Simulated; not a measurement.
Base system: AlSb in the zinc blende structure (space group F-43m, No. 216; a = 6.1570 Å).

Modification: cell and atoms relaxed at a pressure of 0.3 GPa.

Levels (PAW): PBEsol (420 eV, no spin-orbit coupling); r2SCAN (500 eV, no spin-orbit coupling); HSE06 (420 eV, scalar-relativistic without spin-orbit coupling).

One geometry, relaxed with PBEsol, under each level:

Notes on the quantities. hole mass: degenerate bands, along [100].

```json
[
 {"level": "PBEsol", "band gap": "1.13 eV", "lowest conduction level above the VBM at special points": "X 1.14 eV; L 1.29 eV; Γ 1.51 eV; K 1.62 eV", "electron mass": "2.8 mₑ along k, 0.22 mₑ across (off the special points)", "hole mass": "0.088, 0.35, 0.35 mₑ (at Γ)", "pressure": "0.30 GPa"},
 {"level": "r2SCAN", "band gap": "1.49 eV", "lowest conduction level above the VBM at special points": "X 1.50 eV; L 1.74 eV; Γ 2.16 eV; K 1.99 eV", "electron mass": "1.1 mₑ along k, 0.21 mₑ across (off the special points)", "hole mass": "0.11, 0.34, 0.34 mₑ (at Γ)", "pressure": "0.88 GPa"},
 {"level": "HSE06", "band gap": "1.76 eV", "lowest conduction level above the VBM at special points": "X 1.77 eV; L 1.98 eV; Γ 2.37 eV", "electron mass": "–", "hole mass": "–", "pressure": "–"}
]
```

Single points use the geometry relaxed with PBEsol. Their cutoffs differ, which shifts pressures a little. HSE06 was sampled on its mesh, a few special points and the semilocal edge points, so its gap is an upper bound. Spin-orbit coupling, missing from the scalar runs, can matter with Sb. Load acts through the strain it causes; cell and atoms are relaxed under it. Effective masses come from finite differences of ±0.01 Å⁻¹. Along k means along the line from Γ to the band edge. The conduction edge is the lowest sampled point, at 0.92 of the way from Γ to X with PBEsol and 0.85 with r2SCAN, not a refined minimum. The band is far from parabolic there, so the electron masses along k depend strongly on the point taken, and their difference says little about the functionals. Stability against distortions was not tested.
